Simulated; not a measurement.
Step 1 of the relaxation of C vacancy + 4 H in diamond, charge 0: positions (Å) and forces (eV/Å). The numbers are results of PBE, PAW (plane waves to 420 eV), not measurements. Γ-point k-points, no spin polarisation. The relaxation began from host sites, with small random moves. Other starts of this defect can end lower.

```
219
Lattice="10.7146 0.0000 0.0000 0.0000 10.7146 0.0000 0.0000 0.0000 10.7146" Properties=species:S:1:pos:R:3:forces:R:3 pbc="T T T"
C     -0.0171     1.8146     1.8356    1.4747   -1.2303   -2.2091
C      0.9030     0.8596     0.9418    4.4006    6.4232    3.9751
C      0.9301     2.6597     2.6356   -1.5553    1.2723    2.4233
C      1.7640     0.0164     1.8392    0.5574   -1.3567   -1.4298
C      1.8054     1.7344    -0.0241   -1.2904    2.5363    2.7147
C      2.6199     0.8839     2.6869    2.8554    0.5948    0.7721
C      2.6712     2.6941     0.9504    0.6043   -0.7083   -2.9729
C     -0.0385    -0.0410     3.5923    2.6939    1.1047   -0.8510
C      0.0024     1.7828     5.3655   -0.0441    0.0956   -0.2367
C      0.8985     0.8998     4.4658   -0.7518   -0.6369    0.1312
C      0.8912     2.6840     6.2432    0.0089   -0.0629    0.4845
C      1.7883     0.0008     5.3487    0.0076    0.1687    0.3349
C      1.7863     1.7899     3.5795   -0.1958   -0.1737   -0.2818
C      2.6765     0.9001     6.2453    0.3054   -0.2668    0.0252
C      2.6778     2.6758     4.4729    0.2073    0.4155   -0.3761
C      0.0310    -0.0513     7.1398   -1.2456    2.2601    0.6943
C     -0.0111     1.8174     8.9786    0.3014   -1.2625   -1.8838
C      0.9190     0.9469     8.0338   -1.9901   -2.0357    0.1582
C      0.9431     2.6548     9.7993   -2.1953    0.9312    1.5411
C      1.7561     0.0329     8.8884    1.8065    0.6244    1.5613
C      1.7902     1.7823     7.1501    0.0125    1.0464   -0.6370
C      2.6673     0.9411     9.8556    1.3101   -3.1359   -1.8336
C      2.6734     2.6858     8.0376    0.7161   -0.1403   -0.2638
C     -0.0541     3.5478     0.0102    3.4139    1.8040   -1.4171
C      0.0026     5.3548     1.7940    0.1124    0.2815   -0.4537
C      0.8865     4.4672     0.8871   -0.2984   -0.3674    0.1030
C      0.8882     6.2578     2.6796    0.3811   -0.5093    0.1350
C      1.7839     3.5753     1.7778   -0.0164    0.0672    0.1314
C      1.7793     5.3536    -0.0050   -0.0304    0.2636    0.0564
C      2.6786     4.4663     2.6699   -0.2097    0.0102    0.4275
C      2.6808     6.2587     0.8947   -0.3264   -0.4434   -0.2020
C      0.0028     3.5639     3.5677    0.2627    0.0754   -0.1406
C     -0.0040     5.3577     5.3493    0.1980   -0.1562    0.4240
C      0.8849     4.4604     4.4639    0.2710    0.0559   -0.1893
C      0.8998     6.2533     6.2551   -0.4980   -0.4285   -0.3258
C      1.7841     3.5778     5.3636   -0.0621   -0.1893   -0.3395
C      1.7808     5.3575     3.5640    0.1488   -0.0721    0.3266
C      2.6710     4.4684     6.2477    0.4369   -0.1279    0.1402
C      2.6817     6.2437     4.4699   -0.0325    0.1723   -0.2666
C     -0.0069     3.5761     7.1395   -0.1238   -0.6351    0.2768
C      0.0009     5.3623     8.9214   -0.0594   -0.2982    0.1524
C      0.8915     4.4709     8.0298   -0.2328   -0.4936    0.2835
C      0.8891     6.2473     9.8141   -0.2329    0.2020    0.2891
C      1.7945     3.5735     8.9281   -0.0647    0.1346   -0.2145
C      1.7821     5.3513     7.1487    0.2205    0.3169   -0.2993
C      2.6833     4.4709     9.8175   -0.2368   -0.2119    0.2585
C      2.6720     6.2465     8.0407    0.4240   -0.1008   -0.1322
C     -0.0573     7.1537    -0.0144    2.7163   -1.6253    1.0390
C     -0.0280     8.9813     1.7935    0.6754   -3.1166   -0.9765
C      0.8403     8.0114     0.8779    1.6536    1.5841   -0.2452
C      0.9245     9.7785     2.6517   -2.0092    1.5620    2.0233
C      1.7836     7.1344     1.7861   -0.6274    0.6284   -0.3014
C      1.8307     8.9289    -0.0398   -1.3882   -0.0050    1.4210
C      2.6738     8.0426     2.6749    0.2872   -0.4760    0.3454
C      2.6867     9.8317     0.9515   -0.5732   -0.6958   -1.7011
C     -0.0064     7.1414     3.5655    0.2604   -0.1009    0.0130
C      0.0074     8.9340     5.3578   -0.2236   -0.2256    0.2457
C      0.8869     8.0351     4.4711    0.1520    0.0508   -0.4678
C      0.8949     9.8247     6.2585    0.4701   -0.5937   -0.6567
C      1.7833     7.1347     5.3552    0.0952    0.3381    0.2361
C      1.7896     8.9369     3.5728   -0.0496   -1.0360   -0.1897
C      2.6734     8.0433     6.2501    0.5513   -0.2325   -0.1795
C      2.6743     9.8143     4.4619    0.4383    0.3363    0.1312
C     -0.0031     7.1351     7.1458    0.3366    0.2949   -0.2928
C      0.0199     8.9723     8.9651    0.4311   -2.9243   -0.9467
C      0.9350     7.9973     8.0180   -1.5429    1.9452    0.7568
C      0.9394     9.8551     9.8038    2.7355   -4.3999   -3.3302
C      1.7823     7.1360     8.9245    0.5415   -0.2157   -0.1090
C      1.7938     8.9325     7.1411    0.2123   -0.0206   -0.1059
C      2.7113     8.0245     9.7728   -0.8614    0.3430    1.5818
C      2.6841     9.8803     8.0241   -0.4063   -2.0607    0.3062
C      3.5363    -0.0353     0.0334    1.3259    1.8415   -0.8016
C      3.5706     1.7947     1.7847   -0.4141   -0.5030    0.4891
C      4.4669     0.8922     0.8843   -0.6322   -0.1262    0.5391
C      4.4677     2.6796     2.6703   -0.0342   -0.1575    0.4067
C      5.3524    -0.0044     1.7797    0.2394    0.3462    0.1818
C      5.3498     1.7848     0.0049    0.3549   -0.0571   -0.2377
C      6.2547     0.8875     2.6843   -0.3304    0.1157   -0.2706
C      6.2555     2.6858     0.8915   -0.1255   -0.5617   -0.0454
C      3.5773    -0.0068     3.5729   -0.7772    0.1193   -0.1856
C      3.5767     1.7931     5.3575   -0.3013   -0.2446   -0.0168
C      4.4595     0.8870     4.4597    0.0998    0.2621    0.1378
C      4.4639     2.6876     6.2489    0.0530   -0.3251   -0.1680
C      5.3515    -0.0057     5.3612    0.2410    0.1922   -0.1828
C      5.3514     1.7853     3.5648    0.3595   -0.1471    0.3699
C      6.2448     0.8995     6.2531    0.2911   -0.1938    0.0500
C      6.2565     2.6811     4.4704   -0.2566   -0.2387   -0.3592
C      3.5687    -0.0038     7.1355    0.4205    0.8384    0.0048
C      3.5791     1.7843     8.9335   -0.2638    0.4752    0.1801
C      4.4635     0.9013     8.0389   -0.0675   -0.4206   -0.1810
C      4.4704     2.6727     9.8187   -0.2320    0.3951    0.2536
C      5.3573     0.0064     8.9352   -0.2160   -0.1396   -0.0748
C      5.3527     1.7839     7.1356   -0.0025    0.2575    0.3624
C      6.2417     0.8931     9.8247    0.7518   -0.1979    0.4334
C      6.2476     2.6719     8.0307    0.3788    0.1434    0.1389
C      3.5659     3.5776    -0.0036    0.1201   -0.2803    0.5070
C      3.5650     5.3524     1.7895    0.3471    0.4377   -0.2359
C      4.4562     4.4677     0.8915    0.4255   -0.0039   -0.0784
C      4.4728     6.2519     2.6817   -0.4709   -0.0682   -0.1100
C      5.3659     3.5710     1.7884   -0.2811    0.1062   -0.3327
C      5.3601     5.3604    -0.0080   -0.0484   -0.0904    0.6187
C      6.2546     4.4567     2.6775   -0.0540    0.2392    0.2160
C      6.2531     6.2549     0.9000   -0.0490   -0.2595   -0.2070
C      3.5777     3.5750     3.5659   -0.2812   -0.1160    0.1145
C      3.5796     5.3532     5.3568   -0.3331    0.1198    0.0995
C      4.4696     4.4688     4.4585   -0.2416   -0.3336    0.1376
C      4.4719     6.2464     6.2535   -0.3985    0.2218   -0.0755
C      5.3573     3.5657     5.3505    0.0660    0.3735    0.1980
C      5.3489     5.3547     3.5732    0.5682    0.1011   -0.2117
C      6.2422     4.4616     6.2531    0.2867    0.1293   -0.3474
C      6.2422     6.2464     4.4662    0.3414    0.0732   -0.0509
C      3.5762     3.5735     7.1356   -0.3219    0.0711    0.4038
C      3.5704     5.3623     8.9363    0.1384   -0.1434   -0.2508
C      4.4623     4.4617     8.0443    0.1597    0.2240   -0.3467
C      4.4707     6.2535     9.8274   -0.1247   -0.2651   -0.2319
C      5.3653     3.5717     8.9330   -0.2610   -0.1674   -0.1028
C      5.3584     5.3610     7.1350   -0.0297   -0.3298    0.5860
C      6.2486     4.4603     9.8296    0.3913    0.1397   -0.4449
C      6.2538     6.2428     8.0397   -0.1584    0.3812   -0.2824
C      3.5756     7.1363    -0.0043    0.1436    0.2504   -0.1429
C      3.5752     8.9307     1.7938   -0.0617   -0.3098    0.0513
C      4.4649     8.0304     0.8859   -0.0256    0.4154    0.1216
C      4.4618     9.8160     2.6722    0.3319    0.1116    0.3330
C      5.3587     7.1518     1.7842   -0.0934   -0.5286    0.1084
C      5.3637     8.9337    -0.0041   -0.3584   -0.1910    0.1732
C      6.2462     8.0279     2.6782    0.3707    0.2983   -0.0889
C      6.2416     9.8244     0.8934    0.8075   -0.7227    0.0487
C      3.5758     7.1449     3.5793   -0.2454   -0.1002   -0.4319
C      3.5771     8.9235     5.3526   -0.2208    0.1090    0.1634
C      4.4642     8.0387     4.4559    0.1309   -0.2453    0.4181
C      4.4707     9.8205     6.2565   -0.3144   -0.0657   -0.2944
C      5.3558     7.1344     5.3592    0.0209    0.4377   -0.0130
C      5.3642     8.9237     3.5690   -0.2954    0.1595   -0.0759
C      6.2482     8.0421     6.2565    0.0501   -0.2672   -0.2518
C      6.2436     9.8163     4.4617    0.3216    0.1824    0.1155
C      3.5731     7.1503     7.1482   -0.1586   -0.3065   -0.2686
C      3.5755     8.9287     8.9208    0.3558    0.7150   -0.4024
C      4.4693     8.0400     8.0295   -0.0687    0.0266    0.0446
C      4.4627     9.8260     9.8295   -0.4200   -0.3402   -0.0116
C      5.3511     7.1370     8.9267    0.3886    0.3836    0.1169
C      5.3646     8.9339     7.1450   -0.2727   -0.1860   -0.0516
C      6.2532     8.0441     9.8243   -0.0748   -0.3655    0.0510
C      6.2484     9.8132     8.0380   -0.0114    0.4064   -0.0818
C      7.1769    -0.0475     0.0143   -1.4881    2.3660   -0.5669
C      7.1375     1.7817     1.7915    0.1951   -0.0550    0.1901
C      8.0299     0.8723     0.9489    0.4681    0.1714   -1.8904
C      8.0428     2.6753     2.6738    0.0123   -0.2071    0.1826
C      8.9357    -0.0405     1.7421   -0.7327    1.4463    3.4735
C      8.9646     1.7584     0.0397   -1.6305    0.8816   -0.3522
C      9.8686     0.8571     2.6898   -2.2966    0.9635   -0.2699
C      9.8282     2.7290     0.8608   -0.9818   -2.8021    2.8369
C      7.1494     0.0044     3.5669    0.0448   -0.6799    0.3058
C      7.1413     1.7919     5.3637    0.0697   -0.3491   -0.2539
C      8.0311     0.8853     4.4645    0.1812    0.4096   -0.0209
C      8.0406     2.6763     6.2428   -0.2821    0.1391    0.4190
C      8.9327     0.0040     5.3502   -0.1623   -0.1837    0.3818
C      8.9344     1.7790     3.5737   -0.0793   -0.4547   -0.1619
C      9.8212     0.8931     6.2592    0.4914   -0.7433   -0.2784
C      9.8187     2.6727     4.4585    0.2595    0.0720    0.2146
C      7.1483     0.0058     7.1476    0.1589   -0.5103    0.1020
C      7.1433     1.7774     8.9323    0.8619   -0.2649    0.2034
C      8.0766     0.8600     8.0655   -1.5923    1.4915   -1.9403
C      8.0918     2.6578     9.8150   -2.3195    0.1823    0.7968
C      8.9734     0.0136     8.8910   -0.8691   -0.8798    2.3848
C      8.9342     1.7801     7.1386   -0.4011   -0.5565    0.3856
C      9.8068     0.8913     9.8799   -3.8736    5.2429   -6.6170
C      9.7800     2.6367     8.0457    1.8732    2.0847   -0.0080
C      7.1434     3.5640    -0.0049    0.6867   -0.0977    0.1216
C      7.1490     5.3527     1.7907   -0.3415    0.0983   -0.2246
C      8.0415     4.4575     0.8914   -0.4753    0.3407    0.1423
C      8.0273     6.2503     2.6763    0.2943   -0.0414    0.1535
C      8.9258     3.5784     1.7907    0.1248    0.1605   -0.4885
C      8.9202     5.3582     0.0023    0.4000   -0.2078   -0.0842
C      9.8250     4.4719     2.6825   -0.0609   -0.3832   -0.1381
C      9.8295     6.2456     0.8926   -0.8805   -0.4024   -0.0176
C      7.1493     3.5651     3.5718    0.0151    0.1083    0.0605
C      7.1396     5.3570     5.3491    0.1484   -0.0113    0.3586
C      8.0438     4.4602     4.4658   -0.3625    0.2516   -0.2268
C      8.0413     6.2572     6.2523   -0.3568   -0.2236   -0.2474
C      8.9259     3.5794     5.3607    0.2064   -0.5072   -0.3163
C      8.9294     5.3578     3.5626    0.0109    0.0291    0.4899
C      9.8154     4.4582     6.2488    0.1414    0.3132   -0.0013
C      9.8260     6.2434     4.4685   -0.2514    0.3391   -0.3805
C      7.1355     3.5760     7.1413    0.2393   -0.3792   -0.0032
C      7.1465     5.3654     8.9267    0.0527   -0.4993    0.1948
C      8.0367     4.4560     8.0329   -0.3804    0.2609    0.1562
C      8.0418     6.2529     9.8281   -0.4298   -0.0774   -0.2844
C      8.9229     3.5655     8.9259    0.2161   -0.0589   -0.1985
C      8.9230     5.3509     7.1409    0.2124    0.1532   -0.0056
C      9.8171     4.4671     9.8145   -0.0920   -0.2622   -0.0811
C      9.8206     6.2472     8.0276   -0.2330   -0.0226    0.2526
C      7.1403     7.1382     0.0070    0.3127   -0.0485   -0.3718
C      7.1399     8.9209     1.7831    0.5224   -0.4512    0.3008
C      8.0777     8.0083     0.8598   -2.6646    0.4698    1.3096
C      8.0698     9.7804     2.7060   -1.4923    1.4571   -1.4123
C      8.9271     7.1350     1.7822    0.2802   -0.4386   -0.5123
C      8.8779     8.8980    -0.0067    2.4996    1.0397   -0.8846
C      9.8234     7.9906     2.6394   -0.1055    2.1726    1.8842
C      9.7659     9.8180     0.9144   -3.2156   -5.3093    2.6875
C      7.1464     7.1474     3.5787   -0.3906   -0.4293   -0.3821
C      7.1369     8.9231     5.3604    0.2644    0.1460   -0.1887
C      8.0341     8.0295     4.4585    0.0899    0.2402    0.4544
C      8.0415     9.8217     6.2431   -0.2469    0.1584    0.3375
C      8.9356     7.1475     5.3532   -0.1570   -0.1524    0.1913
C      8.9264     8.9295     3.5802    0.5235   -1.3082   -0.1015
C      9.8216     8.0450     6.2509    0.1386   -0.2371    0.0655
C      9.8290     9.8169     4.4667   -0.6345   -0.4052    0.3262
C      7.1387     7.1505     7.1406    0.2684   -0.3544    0.2894
C      7.1344     8.9270     8.9306    0.2799    0.3238   -0.5154
C      8.0398     8.0292     8.0405   -0.3929    0.3821   -0.0891
C      8.0294     9.8568     9.7735    0.5414   -2.0273    1.4811
C      8.9268     7.1517     8.9306    0.6351   -0.5999   -0.2162
C      8.9230     8.9303     7.1498    0.2905   -0.4753    0.0520
C      9.8650     7.9951     9.8294   -2.5425    2.6689   -0.8810
C      9.8275     9.7733     8.0709    0.7669    1.7777   -1.3651
H      0.3335     0.3095     0.3748    2.7222    2.0221    2.9471
H      0.2665    -0.3482    -0.3250    4.4332   -4.8748   -3.8551
H     -0.2700     0.3468    -0.3396   -2.3137    3.2907   -2.8312
H     -0.3609    -0.3200     0.3589   -3.4711   -2.9510    2.8427
```

The cell's energy here lies 8.70 eV above the relaxed end, reached after 5 steps.
